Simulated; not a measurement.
Band offsets of HgTe less CdTe at a (001) junction, both in the zinc blende type on the lattice of CdTe strained by +3 %, plain interfaces, from a 6/6 superlattice relaxed at PBE. Every level ran on that geometry; hybrids on coarser meshes.

Methods: PBE (plane waves to 420 eV, PAW); HSE06 with spin-orbit coupling (plane waves to 420 eV, PAW). Geometries and values that name no level are of the first. Values not marked SOC have no spin–orbit coupling. Its k-point mesh 7×7×1, Fermi–Dirac width 0.01 eV. HSE06 ran on meshes of its own (4×4×3, 4×4×1); its edges and gaps are taken over the mesh and over extra points off it, mostly where PBE has its edges.

| level | valence offset (eV) | conduction offset (eV) | alignment |
|---|---|---|---|
| HSE06+SOC | +0.46 | -0.44 | type I |

Why is there no PBE row?

In PBE the strained HgTe has no gap: its bands are inverted, with the Hg s level below the upper Te p levels, and they meet away from Γ, so band counts don't tell its edges and its line-up can't be trusted.
